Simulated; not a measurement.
SiC (F-43m), PBEsol, rigid bands. Band gap 1.24 eV, N_c = 1.41e19 cm⁻³ and N_v = 1.61e20 cm⁻³ at 300 K, conductivity masses of 0.296 mₑ (electrons) and 0.682 mₑ (holes). Take k_BT = 0.02585 eV.

Question: A film of it is 3 nm thick. Estimate the confinement energies in an infinite well.

Answer: ħ²π²/(2m t²) = 0.376 eV·nm²/(m/mₑ × t²) gives 141 meV for electrons and 61.3 meV for holes, so the gap would widen to about 1.44 eV. Finite barriers and nonparabolic bands lower this, and with several valleys or bands the heaviest mass along the normal sets the lowest level, not this average.

Question: What thermal injection velocity √(2k_BT/πm) limits a ballistic channel?

Answer: 9.89e6 cm/s for electrons and 6.51e6 cm/s for holes, a ratio of √(m_h/m_e) = 1.52, for dilute carriers.

Question: Find the intrinsic carrier density and the intrinsic Fermi level.

Answer: n_i = √(N_c N_v) exp(−E_g/2k_BT) = 4.76e19 × exp(−23.98) = 1.8e9 cm⁻³. The level lies (k_BT/2) ln(N_v/N_c) = 31 meV from mid-gap (positive towards the conduction band). Each 0.1 eV added to the gap lowers n_i by a factor of 6.9.

Rigid bands with the computed gap; masses take one relaxation time for all states. Spin-orbit coupling is left out; where it splits the top of the valence band, N_v and the p-type Seebeck coefficient come out somewhat high without it.
